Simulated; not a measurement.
# O interstitial started as a split pair with O in an ordered model of crystalline InGaZnO4 (ordered Ga and Zn layers)

Level of theory: PBE, PAW (plane waves to 420 eV). Cell: 189 sites, 3×3×1 repeats of a cell of 21 atoms; final energies on a 2×2×1 Γ-centred mesh. Site at the start: split with O(4). Charged cells carry a point-charge image correction with potential alignment at far atoms. Dielectric constants: PBE linear response of the host. Host gap at this level: 1.11 eV. A cell of this size leaves errors of a few tenths of an eV. The semilocal functional narrows the gap, so deep levels can fall outside it. Spin–orbit coupling is left out. Each state is the lowest found from its start.

The name describes the start; the neighbours show where the atoms ended.

Charges with a result: 0, −1, −2. Others weren't obtained, and one of them could lie lower, also by skipping a charge.

| charge | moment (μB) | point group | largest move off a lattice site (Å) | neighbours of the last O atom of the defect at the end (Å) | image correction with alignment (eV) | above the lowest spin state (eV) |
|---|---|---|---|---|---|---|
| 0 | not spin-polarised | Cs | 0.33 | O 1.46, Zn 1.97, Zn 1.97, O 2.73, O 2.73, Zn 2.82, Ga 2.85 | 0.00 | 0.00 |
| 0 | 0.0 | Cs | 0.33 | O 1.46, Zn 1.97, Zn 1.97, O 2.73, O 2.73, Zn 2.82, Ga 2.85 | 0.00 | 0.00 |
| −1* | quenched | Cs | 0.33 | O 1.46, Zn 1.97, Zn 1.97, O 2.73, O 2.73, Zn 2.83, Ga 2.85 | – | 0.00 |
| −2* | not spin-polarised | – | 0.34 | O 1.46, Zn 1.97, Zn 1.97, O 2.73, O 2.73, Zn 2.83, Ga 2.85 | – | 0.00 |

* At this level the carrier isn't localised at the defect: at charge −1 electrons occupy the conduction band; at charge −2 electrons occupy the conduction band. Such a state is shallow or no state of the defect, and this cell gives it no level.

Point groups are those of the whole cell at tolerances of 0.03 and 0.1 Å ("near" where only the looser one holds); none is given for unsettled states.

Starting moments that weren't kept: charge 0 began with 2 μB and ended with 0.0; charge −1 began with 1 μB and ended with 0.0.

Flagged in the runs: a doubtful potential alignment, a host whose relaxation on this sampling wasn't shown to rest.
